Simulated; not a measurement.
Starting geometry of a relaxation of a model of amorphous W₂₀Si₁₀N₂₀, as a machine-learned potential (CHGNet) left it. It is a model cell: composition and starting density were chosen by hand, and all elements were melted together. Formal charges leave 100 electrons over.

```
CELL_PARAMETERS angstrom
      8.46420     0.00000     0.00000
      0.00000     8.46420     0.00000
      0.00000     0.00000     8.46420
ATOMIC_POSITIONS crystal
  W  0.13090 0.76130 0.51573
  W  0.93690 0.98082 0.68329
  W  0.39314 0.59042 0.37725
  W  0.65284 0.47464 0.22030
  W  0.32221 0.48339 0.69402
  W  0.32565 0.78543 0.79835
  W  0.37058 0.16551 0.86028
  W  0.10726 0.02535 0.31805
  W  0.88811 0.64847 0.28753
  W  0.33966 0.91623 0.11279
  W  0.64029 0.92193 0.79737
  W  0.80691 0.06609 0.09114
  W  0.97956 0.67447 0.94536
  W  0.57239 0.59774 0.92841
  W  0.86917 0.54850 0.62799
  W  0.69910 0.28899 0.80777
  W  0.77211 0.93850 0.39419
  W  0.45980 0.88230 0.45322
  W  0.25991 0.48318 0.00695
  W  0.07809 0.28401 0.71115
  Si 0.57480 0.39602 0.52581
  Si 0.31637 0.21870 0.16992
  Si 0.56625 0.66112 0.63726
  Si 0.22824 0.03766 0.59708
  Si 0.30356 0.27822 0.45723
  Si 0.11159 0.47361 0.44974
  Si 0.95687 0.34893 0.02315
  Si 0.10671 0.11557 0.02211
  Si 0.55103 0.10342 0.26615
  Si 0.87054 0.24405 0.50825
  N  0.86641 0.89359 0.89887
  N  0.26751 0.81192 0.31471
  N  0.11871 0.65400 0.73653
  N  0.89937 0.14242 0.32729
  N  0.76084 0.30835 0.07860
  N  0.43123 0.99311 0.67884
  N  0.76549 0.63337 0.06675
  N  0.50626 0.82319 0.97434
  N  0.60633 0.10802 0.93338
  N  0.43653 0.54843 0.14314
  N  0.88598 0.77174 0.53682
  N  0.13502 0.06695 0.81181
  N  0.20123 0.74054 0.00794
  N  0.90735 0.43023 0.83331
  N  0.63376 0.72900 0.33386
  N  0.74104 0.10933 0.62067
  N  0.46959 0.38315 0.87775
  N  0.93043 0.87519 0.21777
  N  0.78094 0.42537 0.42552
  N  0.04101 0.51045 0.12673
```

Calculation: PBE, scalar-relativistic without spin-orbit coupling (plane waves to 420 eV, PAW). Sampling: one k-point at (1/4, 1/4, 1/4); Fermi-Dirac width 0.1 eV; no spin polarisation. One k-point is coarse where levels lie close to the Fermi energy, as here: forces can move by some tenths of an eV/Å on a denser mesh. The cell may change its volume, not its shape.

Cut-offs for bonds: W-W 3.04 Å, W-Si 2.74 Å, W-N 2.68 Å, Si-Si 2.60 Å, Si-N 2.06 Å, N-N 1.70 Å. Two cations that share two anions don't count as bonded, nor two that share one unless they lie closer than W-W 2.95 Å, W-Si 2.66 Å, Si-Si 2.38 Å.

Problem. What does the relaxation do?

Solution. The energy falls by 143 meV/atom in 35 steps, and the largest force component goes from 1.79 to 0.023 eV/Å. The run converged. The volume changes by +1.5 %, to 615.8 Å³ (the energy change holds a step of up to some meV/atom where a fresh plane-wave basis is taken at the new cell). Stress components of up to 3.3 GPa stay. Mean coordination at one set of cut-offs (metal atoms count anions alone where O, N, F or Cl are present): W 4.00 to 3.75, Si 5.80 to 4.50, N 4.50 to 4.20.

Problem. How do the atoms move (Å, apart from the cell's own change and a common shift)?

Solution. 
```
atom     dx     dy     dz
----  -----  -----  -----
W8    -0.60  -0.96  -0.56
N48   -1.12  -0.07   0.11
Si24  -0.53   0.13  -0.98
Si30   0.57   0.35  -0.82
Si26   0.00   0.21  -1.01
W4    -0.34  -0.81  -0.33
Si21   0.68   0.03   0.28
N41    0.12   0.11   0.67
N45    0.03  -0.16   0.64
N44    0.46  -0.48   0.03
W16    0.52  -0.35  -0.18
W17    0.03  -0.15   0.59
W2     0.27  -0.03   0.51
W15    0.19   0.04   0.53
N49   -0.20  -0.23  -0.44
W9    -0.50  -0.10  -0.15
N42    0.12   0.47   0.13
W6    -0.38   0.25   0.14
W20    0.15   0.01  -0.44
W18   -0.28   0.22   0.28
W19    0.31   0.24   0.21
N40    0.37   0.22   0.09
N31   -0.36  -0.02   0.18
Si25   0.22   0.28  -0.07
N34   -0.08  -0.35  -0.05
W13   -0.01   0.32   0.14
N46    0.13  -0.29   0.13
W12   -0.33  -0.06   0.02
N35    0.31  -0.11   0.00
N47   -0.12   0.31  -0.05
Si27   0.28  -0.08   0.12
N36   -0.25   0.12   0.14
W7     0.15   0.20  -0.14
Si23   0.24   0.05  -0.15
W10    0.01   0.22   0.18
Si29  -0.11   0.03   0.25
N38   -0.20   0.11  -0.05
W14    0.06   0.21  -0.02
N37    0.05  -0.17  -0.11
W11   -0.18   0.01  -0.10
Si22   0.08   0.18  -0.04
Si28  -0.02  -0.19   0.07
W5    -0.04   0.19  -0.02
N39   -0.02   0.18  -0.08
N43    0.06   0.03   0.18
N32    0.09  -0.08   0.10
N33    0.06  -0.13   0.04
W3     0.10   0.09   0.07
W1    -0.11  -0.07   0.02
N50    0.08   0.05  -0.05
```
